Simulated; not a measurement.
Rock-salt CdTe (model structure)

Calculation: PBE-D3(BJ) (plane waves, PAW).

Run with plane-wave cutoff 500 eV, 12×12×12 k mesh, Fermi–Dirac smearing 0.05 eV, scalar-relativistic PAW data made under PBE.

Cell (relaxed at this level):

Space group Fm-3m (No. 225); a = b = c = 6.0214 Å, α = β = γ = 90.00°

```tsv
atom	site	symmetry	x	y	z
Cd	4a	m-3m	0.0000	0.0000	0.0000
Te	4b	m-3m	0.5000	0.5000	0.5000
```
(The calculation used a cell of 2 atoms; values per cell refer to that cell.)

* **band gap**: none

Note: the relaxation could raise the start's symmetry but not lower it, so the cell can be a saddle point.

Spin–orbit coupling is not included.

The computed numbers hold no vibrational or temperature effects.

A model structure was made by putting elements into a prototype or built by hand; it is no filed structure, need not be a known phase, and can be a saddle point held by its symmetry.
